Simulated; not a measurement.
## One structure in several materials: (100) film, 2 layers, bare

The numbers are results of PBE (plane waves to 420 eV, PAW), not measurements.

Model cells with vacuum, each cut from its own PBE crystal and relaxed in the symmetry of the start; in-plane lattice held, smallest surface cell. Spin was allowed only where a name says so.

Spin-orbit coupling is left out.

| material | work function (eV) |
|---|---|
| V (bcc), spin-polarised, net moment 0.0 μB | 3.82 |
| Ba (bcc) | 2.29 |
| Na (bcc) | ? |
| K (bcc) | 2.19 |
| Li (bcc) | 3.08 |
| Nb (bcc), spin-polarised, net moment 0.0 μB | 3.78 |
| W (bcc), spin-polarised, net moment 0.0 μB | 4.28 |
| Mo (bcc), spin-polarised, net moment 0.0 μB | 4.04 |
| Ta (bcc), spin-polarised, net moment 0.0 μB | ? |

Q: Some entries are withheld; supply them.

A: 
- Na (bcc), work function (eV): 2.70
- Ta (bcc), spin-polarised, net moment 0.0 μB, work function (eV): 4.03
